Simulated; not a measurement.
Cost and result by functional for the adsorption energy of CH3 on the 1x1 (110) surface of bcc Mo, one in a 2x2 cell, started at the site 'bridge Mo-Mo (span 2.7 Å)', in the program (plane waves, PAW). Single points on the PBE structure, on one kind of machine; costs are rough ratios of the slab run's core time (references not counted) to the cheapest single point. r2SCAN's cost holds its higher cutoff (500 against 420 eV). Differences are taken against r2SCAN for comparison alone: no measured value is at hand, so the table doesn't rank accuracy.

Slab: 20 atoms, 6.5 Å thick at the start under the adsorbate (thin: gaps and levels are the slab's own); k 6x6x1, smearing 0.1 eV, dipole-corrected; 8 atoms held, the rest relaxed; no symmetry held; no spin, no spin-orbit, no U, no dispersion correction. At the end it is bonded to 3 Mo. In PBE it is, or lies within 0.03 eV of, the lowest of the starts that converged. These notes are the PBE run's. Adsorption energies are against CH4(g) − ½ H2(g). A negative adsorption energy means that the adsorbate is more stable on the surface than in its reference.

```tsv
functional	relative cost	adsorption energy (eV)	less r2SCAN (eV)
RPBE	1	0.31	0.43
r2SCAN	2	-0.12	0.00
PBE (the relaxed run's value)	–	0.03	0.15
```

The values span 0.43 eV, while the single points' costs differ by a factor of roughly 2. Differences are of unrounded values.

The program is a first-principles code.
